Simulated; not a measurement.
Start from SrTe in the rock salt structure (space group Fm-3m, No. 225; a = 6.607 Å). Axes: x, y, z lie along the cube axes.

One thing is altered: compressive biaxial strain of 3.23 % in the plane normal to [111], as in epitaxy on a mismatched substrate; the out-of-plane cell vector and the atoms relax.

Levels (PAW): PBEsol (420 eV, scalar-relativistic without spin-orbit coupling); PBEsol+SOC (420 eV, noncollinear with spin-orbit coupling).

The geometry is relaxed with PBEsol.

| Item | Result |
|---|---|
| PBEsol band gap | 1.34 eV |
| PBEsol valence-band top at Γ | 0.00, 0.00, -0.33 eV |

With PBEsol+SOC at the same geometry, the band gap decreases by 0.29 eV to 1.05 eV; the hole mass is 0.49 mₑ out of plane, 0.22 mₑ in plane (at Γ); the valence-band top at Γ (three highest Kramers pairs, from the VBM) becomes 0.00, -0.20, -1.05 eV (PBEsol: 0.00, 0.00, -0.33 eV).

Single points use the geometry relaxed with PBEsol. Differences between runs with and without spin-orbit coupling are approximate. With Te present, leaving out spin-orbit coupling can change the band edges. Masses are band curvatures over ±0.01 Å⁻¹ around the edge. Whether these cells are dynamically stable was not tested.
